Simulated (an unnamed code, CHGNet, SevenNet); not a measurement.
**α-phase Li3N: properties by level of theory**

Reference values: lattice parameter c 3.866 Å (measured, temperature not stated, not corrected to a static lattice; as tabulated in "Time-of-flight neutron diffraction study of Li3N at high temperature  Sample …).

```tsv
level (code)	equilibrium lattice constant a (Å)	lattice parameter c (Å)
CHGNet-r²SCAN	3.626	3.850
SevenNet-0	3.649	3.890
SevenNet-l3i5	3.652	3.889
LDA (unnamed code)	3.543	3.786
HSE06 (unnamed code)	…	…
```

Some entries are withheld; supply them.


- HSE06 (unnamed code), equilibrium lattice constant a (Å): 3.595
- HSE06 (unnamed code), lattice parameter c (Å): 3.840

Machine-learned potentials (CHGNet-r²SCAN, SevenNet-0, SevenNet-l3i5) are trained on DFT data: a solid inside that data is no test of them.

The unnamed code's density-functional and Hartree–Fock values are scalar-relativistic unless marked +SOC, with PAW data made under PBE.

The computed numbers hold no vibrational or temperature effects.
